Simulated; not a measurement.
The structure below was relaxed with PBEsol (plane waves to 420 eV, PAW, scalar-relativistic without spin-orbit coupling).

Space group F-43m (No. 216); a = b = c = 6.0818 Å, α = β = γ = 90.00°

```tsv
atom	site	symmetry	x	y	z
Se	4c	-43m	0.2500	0.2500	0.2500
Cd	4a	-43m	0.0000	0.0000	0.0000
```

Task: Write out a cell with all atoms.

Result: 
```cif
data_Cd4Se4
_chemical_formula_sum 'Se4 Cd4'
_space_group_name_H-M_alt 'P 1'
_space_group_IT_number 1
_cell_length_a 6.08185
_cell_length_b 6.08185
_cell_length_c 6.08185
_cell_angle_alpha 90.000
_cell_angle_beta 90.000
_cell_angle_gamma 90.000
loop_
_space_group_symop_operation_xyz
  'x, y, z'
loop_
_atom_site_label
_atom_site_type_symbol
_atom_site_fract_x
_atom_site_fract_y
_atom_site_fract_z
_atom_site_occupancy
Se1 Se 0.25000 0.25000 0.25000 1
Cd1 Cd 0.00000 0.00000 0.00000 1
Se2 Se 0.25000 0.75000 0.75000 1
Cd2 Cd 0.00000 0.50000 0.50000 1
Se3 Se 0.75000 0.25000 0.75000 1
Cd3 Cd 0.50000 0.00000 0.50000 1
Se4 Se 0.75000 0.75000 0.25000 1
Cd4 Cd 0.50000 0.50000 0.00000 1
```
This is the conventional cell.

Whether these cells are dynamically stable was not tested. The cell was made from CdTe by this change: Te → Se.

The program is an electronic-structure code.
